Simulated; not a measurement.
Step 2 of the relaxation of H interstitial in corundum, charge +1: positions (Å) and forces (eV/Å). Level of theory: PBE, PAW (plane waves to 420 eV). 2×2×2 Γ-centred k-points, no spin polarisation. The relaxation began from host sites, with small random moves. Other starts of this defect can end lower.

```
121
Lattice="9.6175 0.0000 0.0000 -4.8088 8.3290 0.0000 0.0000 0.0000 13.1251" Properties=species:S:1:pos:R:3:forces:R:3 pbc="T T T"
Al    -0.0359    -0.0293     2.0225   -0.3150   -0.4101    0.7610
Al     0.0003     0.0041     4.6305   -0.0751    0.0467    0.4796
Al     0.0006    -0.0064     8.4894   -0.0301   -0.0276   -0.3718
Al    -0.0288     0.0190    11.1492   -0.0375   -0.9503   -1.6543
Al    -0.0303     2.8358     0.2641   -0.1805    0.8559   -0.2207
Al    -0.0076     2.7761     4.1368    0.1053    0.2061    0.1916
Al     0.0005     2.7758     6.8040   -0.0621   -0.0142    0.0703
Al     0.0476     2.7727    10.6857   -0.7605    0.8782   -0.5867
Al     2.3938     1.3531     2.4121    1.0139    0.3340    1.2145
Al     2.4036     1.3968     6.3197    0.0477   -0.1418   -0.1305
Al     2.4148     1.3973     8.9879   -0.1465   -0.1153   -0.1528
Al     2.4207     1.4339    12.8408    1.0437    0.1057    0.1359
O     -0.7234     1.2900     3.3098   -0.4652   -0.3156   -0.7457
O     -1.6678     2.8829     9.8537    0.2317   -0.0142    0.2273
O     -0.7525     1.4972    12.0485    0.8408   -0.5594    0.4312
O     -1.4771     2.7757     5.4684    0.0663    0.0375   -0.0047
O      1.4449     0.0049     3.2759    0.2640   -0.0963   -0.1704
O      0.7316     1.2990     9.8723    0.1989   -0.5417   -0.1660
O      0.7358     1.5055     5.4705    0.0512   -0.0204    0.0017
O     -0.7649     4.0813    12.0241    0.4124   -0.4910    0.3511
O      1.6650     0.1133     7.6539    0.0394    0.1614    0.1191
O      0.8783     1.3415     1.0632   -1.3670   -0.7860   -1.9389
O      1.4234     2.7811    12.0359    0.3434   -0.0937    0.2920
O      0.7357     4.0538     5.4655    0.0149   -0.0989   -0.0626
O      3.1153     0.1248     1.1257   -0.2827   -0.1144   -0.6819
O      1.6691     2.6628     7.6556    0.0037    0.0055    0.1335
O      3.3264    -0.0009     9.8550    0.0115    0.1691    0.0920
O      1.6582     2.8853     3.2606   -0.1289   -0.4186   -0.3213
O      3.8789     1.3855     7.6619   -0.0494    0.0836    0.0300
O      3.1029     2.6873     1.0911    0.0614   -0.8338   -0.5352
Al    -2.3963     4.1492     1.9467   -0.2780    0.4838    0.3923
Al    -2.4090     4.1649     4.6190   -0.0007   -0.0795    0.2023
Al    -2.4009     4.1675     8.4969   -0.0690   -0.0757   -0.1945
Al    -2.4045     4.1618    11.1770   -0.1447    0.2470   -0.2847
Al    -2.4249     6.8998     0.2740    0.4907    0.2857   -0.0180
Al    -2.3987     6.9279     4.1385   -0.0505    0.1398    0.1158
Al    -2.4118     6.9436     6.8069    0.1593   -0.0398    0.0019
Al    -2.3676     6.9366    10.6845   -0.6062   -0.3506   -0.4983
Al    -0.0008     5.5607     2.4372    0.0385    0.0261    0.2928
Al     0.0060     5.5500     6.3195   -0.1678    0.0285   -0.0823
Al    -0.0063     5.5521     8.9923    0.0833   -0.0154   -0.1775
Al    -0.0042     5.5679    12.8835    0.1259    0.1765   -0.0918
O     -3.1454     5.4443     3.2744    0.1331    0.0535   -0.0755
O     -4.0727     7.0636     9.7959    0.2201    0.3074    0.9368
O     -3.1687     5.7026    12.0294    0.3860   -0.1657   -0.2250
O     -3.8839     6.9423     5.4603    0.0616    0.0197   -0.0219
O     -0.9344     4.1600     3.2786    0.0152    0.1156   -0.1310
O     -1.6690     5.4453     9.8434    0.0247   -0.1107    0.0579
O     -1.6745     5.6606     5.4710    0.0652    0.0467   -0.0365
O     -3.1652     8.2616    12.0522   -1.0047    0.3250    0.5827
O     -0.7351     4.2804     7.6553   -0.0087   -0.0564    0.0818
O     -1.4708     5.5505     1.0946   -0.0850   -0.0819   -0.0193
O     -0.9533     6.9542    12.0259   -0.0600    0.1366    0.1717
O     -1.6682     8.2133     5.4688   -0.1154    0.0492    0.0104
O      0.7409     4.2867     1.0910   -0.1174   -0.2127   -0.0421
O     -0.7330     6.8293     7.6622   -0.1082   -0.0171    0.0030
O      0.9349     4.1659     9.8405    0.0355    0.0396    0.1557
O     -0.7458     7.0559     3.2849    0.0332   -0.0574   -0.1576
O      1.4727     5.5484     7.6559   -0.0006    0.0853    0.0397
O      0.7210     6.8287     1.0883    0.3038    0.1017   -0.2102
Al     4.8088     0.0053     1.9475   -0.0010   -0.1316    0.2905
Al     4.8096     0.0039     4.6261   -0.0507   -0.0179    0.0305
Al     4.8091     0.0012     8.4901    0.0378   -0.0231   -0.1455
Al     4.8092     0.0039    11.1733    0.1907    0.0318   -0.0099
Al     4.8171     2.7814     0.2502   -0.0083    0.1439    0.1232
Al     4.8046     2.7790     4.1282    0.0114   -0.0333    0.0693
Al     4.8148     2.7819     6.8012   -0.0661   -0.0578    0.0123
Al     4.8175     2.7774    10.6818   -0.0977    0.1010   -0.2207
Al     7.2025     1.4047     2.3958   -0.1769   -0.1820    1.0376
Al     7.2132     1.3872     6.3078   -0.0555    0.0186    0.0129
Al     7.2084     1.3880     8.9858   -0.0690    0.3409   -0.3237
Al     7.2299     1.3927    12.8503   -1.2764    0.0734    0.5058
O      4.0727     1.2784     3.2846   -0.2471   -0.0542   -0.2657
O      3.1292     2.8894     9.8501    0.1559    0.0121    0.2227
O      4.0749     1.5073    12.0278   -0.0843   -0.0010    0.1020
O      3.3365     2.7751     5.4741   -0.0720    0.0397   -0.0955
O      6.2718    -0.0075     3.2767    0.2367    0.1593   -0.1903
O      5.5436     1.2699     9.8470   -0.0697    0.0418    0.1116
O      5.5426     1.5019     5.4652    0.0509    0.0031    0.0436
O      4.0676     4.0531    12.0323   -0.0242   -0.2305   -0.0594
O      6.4724     0.1139     7.6572    0.0794   -0.0581   -0.0639
O      5.7271     1.3858     1.0925    0.1970    0.1572   -0.2672
O      6.2794     2.7888    12.0261    0.1323   -0.2312    0.1869
O      5.5476     4.0519     5.4688   -0.0430    0.0101   -0.0628
O      7.9474     0.1468     1.1101    0.3257   -0.3668   -0.4499
O      6.4743     2.6603     7.6520    0.1311    0.0568    0.1700
O      8.1289     0.0259     9.8143    0.3389   -0.4840    0.6859
O      6.4726     2.8885     3.2767    0.0851    0.0040   -0.1228
O      8.6917     1.3844     7.6594   -0.0374    0.0905   -0.0731
O      7.9410     2.6818     1.1105    0.3754   -0.4303   -0.5949
Al     2.4124     4.1552     1.9418   -0.0095    0.5554    0.4253
Al     2.3999     4.1548     4.6138    0.1732    0.1510    0.1911
Al     2.4003     4.1687     8.5034    0.1298    0.0110   -0.2476
Al     2.4093     4.1743    11.1839   -0.0366    0.2397   -0.2677
Al     2.4295     6.9416     0.2301   -0.5803   -0.2489    0.3005
Al     2.3940     6.9301     4.1307    0.0559    0.1123    0.0008
Al     2.4032     6.9398     6.7954   -0.0160   -0.0258    0.1332
Al     2.3839     6.9587    10.6524    0.2323   -0.3548    0.0894
Al     4.8360     5.5632     2.4121   -0.5220   -0.6396    0.3336
Al     4.8040     5.5550     6.3166    0.0407   -0.0837   -0.1152
Al     4.8134     5.5472     8.9855   -0.0676    0.0269   -0.2092
Al     4.7922     5.5508    12.8396    0.0568   -0.2948    0.4522
O      1.6682     5.4422     3.2775   -0.0534   -0.1345   -0.1431
O      0.7351     7.0561     9.8465   -0.2009    0.0312    0.0093
O      1.6628     5.6630    12.0295    0.0046    0.1342    0.0225
O      0.9245     6.9349     5.4700    0.0975    0.0658   -0.0478
O      3.8712     4.1574     3.2854    0.0924    0.2196   -0.2831
O      3.1497     5.4402     9.8436   -0.1383    0.1312    0.1357
O      3.1453     5.6657     5.4606   -0.1400   -0.0126   -0.0857
O      1.7042     8.2224    12.0277   -0.3786   -0.0049   -0.1136
O      4.0770     4.2767     7.6523   -0.1122   -0.0289    0.1537
O      3.3576     5.5373     1.0883   -0.2619    0.3196   -0.1902
O      3.8674     6.9316    12.0290    0.2737    0.6893   -0.2568
O      3.1350     8.2108     5.4648    0.0548    0.0130   -0.0711
O      5.5590     4.2805     1.0957   -0.0770   -0.0664   -0.2220
O      4.0692     6.8198     7.6492   -0.0512    0.1132    0.0249
O      5.7438     4.1707     9.8399    0.0107   -0.0983    0.1737
O      4.0741     7.0591     3.2561   -0.2027   -0.1404    0.2400
O      6.2814     5.5550     7.6488    0.0253   -0.0683    0.0972
O      5.5220     6.8267     1.0660    0.0414    0.6138    0.2191
H      0.3349     0.4859    -0.0226    1.3814    1.5472    1.0255
```

The cell's energy here lies 1.95 eV above the relaxed end, reached after 11 steps.
